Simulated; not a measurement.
The parent structure is GaSb in the zinc blende structure (space group F-43m, No. 216; a = 6.214 Å). Axes: x, y, z lie along the cube axes.

(Cell as relaxed with PBE.)

Levels (PAW, earlier PAW set): PBE (420 eV, no spin-orbit coupling); PBEsol (420 eV, no spin-orbit coupling).

Each level relaxes its own structure.

```json
[
 {"base": "volume per atom", "PBE": "29.99 Å³", "PBEsol": "28.54 Å³"},
 {"base": "lattice parameter a", "PBE": "6.214 Å", "PBEsol": "6.112 Å"},
 {"base": "band gap", "PBE": "zero", "PBEsol": "zero"}
]
```

It is then changed as follows: biaxial strain −4.93 %, plane normal [111], relaxed out of plane (Cartesian); in-plane vectors clamped, the third vector and the atoms free.

```tsv
quantity	PBE	PBEsol
energy relative to the base (free energy F)	+54 meV/atom	+57 meV/atom
shortest interatomic distance	2.611 Å	2.572 Å
pressure (mean of the normal stresses, compression positive)	4.2 GPa	4.6 GPa
band gap	zero	zero
```

PBE's energy relative to the base lies 2.7 meV/atom below PBEsol's; PBE's shortest interatomic distance lies 0.039 Å above PBEsol's (1.5 %); PBE's pressure lies 0.4 GPa below PBEsol's; the two agree on the band gap. Neither level is exact; PBEsol is the comparison here, not a measurement.

With Sb present, leaving out spin-orbit coupling can change the band edges. Stability against distortions was not tested. All final runs are without spin polarisation. The zero or small gap of GaSb can change with the level of theory.
